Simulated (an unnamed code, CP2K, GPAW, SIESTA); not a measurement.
# GaGeTe2 (P-3m1, 8 atoms in the cell) computed with different codes at matched settings

Self-consistent single point.

```
CELL_PARAMETERS angstrom
      4.22175     0.00000     0.00000
     -2.11088     3.65614     0.00000
      0.00000     0.00000    17.26808
ATOMIC_POSITIONS crystal
  Ga 0.33333 0.66667 0.32700
  Ga 0.66667 0.33333 0.67300
  Ge 0.66667 0.33333 0.82534
  Ge 0.33333 0.66667 0.17466
  Te 0.33333 0.66667 0.90134
  Te 0.66667 0.33333 0.09866
  Te 0.66667 0.33333 0.39997
  Te 0.33333 0.66667 0.60003
```

Shared settings, as the unnamed code writes them: kpoints.mp_grid.grid = 5 5 1; scf.occupations.method = gaussian; scf.occupations.width = 0.01 Ry. Potentials and cutoffs stand in the table.

| code | model | pressure (GPa) | largest force (eV/Å) | cutoff |
|---|---|---|---|---|
| GPAW | LDA (Perdew-Wang 92), GPAW PAW datasets LDA (gpaw-data 1.0.1) | -3.37 | 0.319 | 600 eV |
| CP2K | LDA (Pade form), GPW, DZVP-MOLOPT-SR-GTH basis, GTH-PADE potentials (GTH_POTENTIALS) | -2.89 | 0.231 | grid 600 Ry |
| SIESTA | LDA PW92, numerical atomic orbitals DZP, PseudoDojo LDA standard norm-conserving potentials (rewritten from UPF to PSML) | -2.08 | 0.250 | grid 350 Ry |
| unnamed code | LDA (PW92), PAW files made with PBE | -3.28 | 0.287 | 30.9 Ry |

Size of the force on each atom (eV/Å): Sizes of forces hide their directions: SIESTA's forces on Ga, Ge, Te5 and Te6 point opposite to those of the other codes.

```
code      Ga1    Ga2    Ge3    Ge4    Te5    Te6    Te7    Te8
------  -----  -----  -----  -----  -----  -----  -----  -----
GPAW    0.168  0.168  0.202  0.202  0.319  0.319  0.283  0.283
CP2K    0.084  0.084  0.075  0.075  0.223  0.223  0.231  0.231
SIESTA  0.075  0.075  0.239  0.239  0.250  0.250  0.048  0.048
unnamed  0.150  0.150  0.147  0.147  0.287  0.287  0.280  0.280
```

No clean gap comes from GPAW, CP2K, SIESTA and the unnamed code: levels at the Fermi energy touch, overlap or are partly filled at this smearing.

On the unnamed code's run: spin-orbit coupling is off.

The spread over the programs that give each value: pressure within 1.29 GPa; largest force within 0.088 eV/Å.

CP2K and SIESTA use small atom-centred bases, whose incompleteness enters pressures, forces and empty levels differently from a plane-wave cutoff. SIESTA's DZP basis holds only doubled s, p and d shells here (144 functions in all): with the semicore d electrons in the valence, no further polarisation shell was added, so it is poorer than its name suggests. The unnamed code's pressure is given at a fixed set of plane waves, as the other plane-wave codes print theirs. In the pressure, SIESTA (by 1.25) lies more than 1 GPa from the median of the plane-wave programs. In the force vectors, CP2K (by 0.099) and SIESTA (by 0.554) lie more than 0.08 eV/Å from the median of the plane-wave programs.

The shared mesh is coarse (it stands for a supercell whose shortest vector is 17 Å), so the values are not converged in it.

The starting cell comes from a database of computed structures (which also holds hypothetical and non-ambient phases and stackings), without a prior relaxation at this level.

Left out of this page: ABINIT (with a known weakness of the program); Elk (not drawn, or without a comparable value).

Keys are those of the unnamed code.
